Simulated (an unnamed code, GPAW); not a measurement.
An unnamed-code input for a self-consistent single point of TiGeSb (P4/nmm, 6 atoms in the cell) (DFT, PBEsol, plane waves, PAW files made with PBE):

Unnamed-code input:
```yaml
crystal:
  lattice:
    - [3.589604, 0.000000, 0.000000]
    - [0.000000, 3.589604, 0.000000]
    - [0.000000, 0.000000, 8.009108]
  atoms:
    - { symbol: Ti, position: [0.000000, 0.500000, 0.752850] }
    - { symbol: Ti, position: [0.500000, 0.000000, 0.247150] }
    - { symbol: Ge, position: [0.000000, 0.000000, 0.000000] }
    - { symbol: Ge, position: [0.500000, 0.500000, 0.000000] }
    - { symbol: Sb, position: [0.000000, 0.500000, 0.383540] }
    - { symbol: Sb, position: [0.500000, 0.000000, 0.616460] }
basis:
  ecutwfc: 420.0
kpoints:
  mp_grid:
    grid: [7, 7, 3]
hamiltonian:
  xc: pbesol
  pseudopotentials:
    paw: { folder: ./paw }
    kind: paw
scf:
  occupations:
    method: gaussian
    width: 0.136
output:
  forces: true
  eigenvalues: true
  stress: true
```

Question: Translate this input to GPAW.

Answer: This is the input that was run; spellings and numerical settings could be chosen otherwise.

```python
from ase import Atoms
from ase.units import GPa
from gpaw import GPAW

atoms = Atoms(['Ti', 'Ti', 'Ge', 'Ge', 'Sb', 'Sb'],
              cell=[[3.589604, 0.000000, 0.000000],
                    [0.000000, 3.589604, 0.000000],
                    [0.000000, 0.000000, 8.009108]],
              scaled_positions=[[0.000000, 0.500000, 0.752850],
                                [0.500000, 0.000000, 0.247150],
                                [0.000000, 0.000000, 0.000000],
                                [0.500000, 0.500000, 0.000000],
                                [0.000000, 0.500000, 0.383540],
                                [0.500000, 0.000000, 0.616460]],
              pbc=True)

calc = GPAW(mode={'name': 'pw', 'ecut': 800},
            xc='PBEsol',
            kpts=(7, 7, 3),
            occupations={'name': 'methfessel-paxton', 'width': 0.136, 'order': 0},
            nbands=-14,
            convergence={'density': 1e-05},
            symmetry={'symmorphic': False, 'tolerance': 0.0005},
            maxiter=120)

atoms.calc = calc

energy = atoms.get_potential_energy()
print('Energy (eV):', round(energy, 6))
forces = atoms.get_forces()
print('Forces (eV/Ang):')
print(forces.round(5))
stress = atoms.get_stress()
print('Stress (GPa, Voigt):', (stress / GPa).round(4))
```

Basis, cutoffs, solver keys and any potentials are the target program's own. This input uses DFT PBEsol, plane waves, GPAW PAW datasets PBEsol (made by gpaw-setup).

The starting cell comes from a database of computed structures (which also holds hypothetical and non-ambient phases and stackings), without a prior relaxation at this level. Its lattice was rescaled by a random factor within 2.5 % of one. For this run, on top of that: lattice scaled by 0.98.
